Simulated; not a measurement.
Lattice constant a of NbN (P-6m2, No. 187) at several levels of theory

No measured value is used here.

```json
[
 {"level (code)": "LDA", "value (Å)": "2.919"},
 {"level (code)": "PBE", "value (Å)": "___"},
 {"level (code)": "PBE-D3(BJ)", "value (Å)": "2.936"},
 {"level (code)": "r²SCAN+rVV10", "value (Å)": "2.947"},
 {"level (code)": "r²SCAN0", "value (Å)": "2.933"}
]
```

Some entries are withheld; supply them.


- PBE, value (Å): 2.961

The crystal itself was run without spin with LDA, PBE, PBE-D3(BJ), r²SCAN+rVV10, r²SCAN0; a magnetic state was not tried in these runs. r²SCAN0: the run has no spin polarisation, so it can have missed a magnetic state. Cutoffs and k meshes differ between the levels. The program's density-functional and Hartree–Fock values are scalar-relativistic unless marked +SOC, with PAW data made under PBE.
